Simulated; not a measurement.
SiO2: pressure series

The reference is SiO2 (space group P6_222, No. 180; a = 5.105 Å, c = 5.585 Å).

Cell and atoms are relaxed at each pressure.

Computed with PBE, spin-orbit coupling left out.

| change | band gap | shortest interatomic distance | width of the top valence band |
|---|---|---|---|
| base | 5.55 eV | 1.623 Å | 0.64 eV |
| pressure −1 GPa | 5.51 eV | 1.626 Å | 0.64 eV |
| pressure 0.9 GPa | 5.58 eV | 1.620 Å | 0.64 eV |
| pressure 2.1 GPa | 5.62 eV | 1.617 Å | 0.64 eV |
| pressure 22.5 GPa | 5.79 eV | 1.577 Å | 0.68 eV |

Load acts through the strain it causes; cell and atoms are relaxed under it. Whether these cells are dynamically stable was not tested. Competing high-pressure phases were not computed.
